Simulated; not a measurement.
A structure of MoSi2N4-NoverMo on MoSi2N4-NoverMo on MoSi2N4-NoverMo (facing N atop N, which symmetry holds and which is mostly a maximum against sliding) off equilibrium:

```yaml
crystal:
  lattice:
    - [2.88593, 0.00000, 0.00000]
    - [-1.44297, 2.49929, 0.00000]
    - [0.00000, 0.00000, 45.20000]
  atoms:
    - { symbol: N, position: [0.33333, 0.66667, 0.19912] }
    - { symbol: Si, position: [0.00000, 0.00000, 0.21018] }
    - { symbol: N, position: [0.00000, 0.00000, 0.24889] }
    - { symbol: Mo, position: [0.33333, 0.66667, 0.27655] }
    - { symbol: N, position: [0.00000, 0.00000, 0.30420] }
    - { symbol: Si, position: [0.00000, 0.00000, 0.34292] }
    - { symbol: N, position: [0.33333, 0.66667, 0.35398] }
    - { symbol: N, position: [0.33333, 0.66667, 0.42257] }
    - { symbol: Si, position: [0.66667, 0.33333, 0.43363] }
    - { symbol: N, position: [0.66667, 0.33333, 0.47235] }
    - { symbol: Mo, position: [0.33333, 0.66667, 0.50000] }
    - { symbol: N, position: [0.66667, 0.33333, 0.52765] }
    - { symbol: Si, position: [0.66667, 0.33333, 0.56637] }
    - { symbol: N, position: [0.33333, 0.66667, 0.57743] }
    - { symbol: N, position: [0.33333, 0.66667, 0.64602] }
    - { symbol: Si, position: [0.00000, 0.00000, 0.65708] }
    - { symbol: N, position: [0.00000, 0.00000, 0.69580] }
    - { symbol: Mo, position: [0.33333, 0.66667, 0.72345] }
    - { symbol: N, position: [0.00000, 0.00000, 0.75111] }
    - { symbol: Si, position: [0.00000, 0.00000, 0.78982] }
    - { symbol: N, position: [0.33333, 0.66667, 0.80088] }
```

Level of theory: PBE+D3(BJ) (plane waves to 420 eV, PAW). Scalar-relativistic, without spin–orbit coupling; the runs are not spin-polarised. Its k-point mesh 12×12×1, Fermi–Dirac width 0.01 eV. A dipole correction is on.

**Question.** What forces act on the atoms (eV/Å, in the order given)?

**Answer.** 
```json
[
 {"atom": "N1", "Fx": "0.000", "Fy": "0.000", "Fz": "-0.418"},
 {"atom": "Si2", "Fx": "0.000", "Fy": "0.000", "Fz": "0.361"},
 {"atom": "N3", "Fx": "0.000", "Fy": "0.000", "Fz": "-0.033"},
 {"atom": "Mo4", "Fx": "0.000", "Fy": "0.000", "Fz": "0.011"},
 {"atom": "N5", "Fx": "0.000", "Fy": "0.000", "Fz": "0.045"},
 {"atom": "Si6", "Fx": "0.000", "Fy": "0.000", "Fz": "-0.398"},
 {"atom": "N7", "Fx": "0.000", "Fy": "0.000", "Fz": "0.276"},
 {"atom": "N8", "Fx": "0.000", "Fy": "0.000", "Fz": "-0.276"},
 {"atom": "Si9", "Fx": "0.000", "Fy": "0.000", "Fz": "0.400"},
 {"atom": "N10", "Fx": "0.000", "Fy": "0.000", "Fz": "-0.043"},
 {"atom": "Mo11", "Fx": "0.000", "Fy": "0.000", "Fz": "0.000"},
 {"atom": "N12", "Fx": "0.000", "Fy": "0.000", "Fz": "0.043"},
 {"atom": "Si13", "Fx": "0.000", "Fy": "0.000", "Fz": "-0.400"},
 {"atom": "N14", "Fx": "0.000", "Fy": "0.000", "Fz": "0.276"},
 {"atom": "N15", "Fx": "0.000", "Fy": "0.000", "Fz": "-0.276"},
 {"atom": "Si16", "Fx": "0.000", "Fy": "0.000", "Fz": "0.398"},
 {"atom": "N17", "Fx": "0.000", "Fy": "0.000", "Fz": "-0.045"},
 {"atom": "Mo18", "Fx": "0.000", "Fy": "0.000", "Fz": "-0.011"},
 {"atom": "N19", "Fx": "0.000", "Fy": "0.000", "Fz": "0.033"},
 {"atom": "Si20", "Fx": "0.000", "Fy": "0.000", "Fz": "-0.361"},
 {"atom": "N21", "Fx": "0.000", "Fy": "0.000", "Fz": "0.418"}
]
```
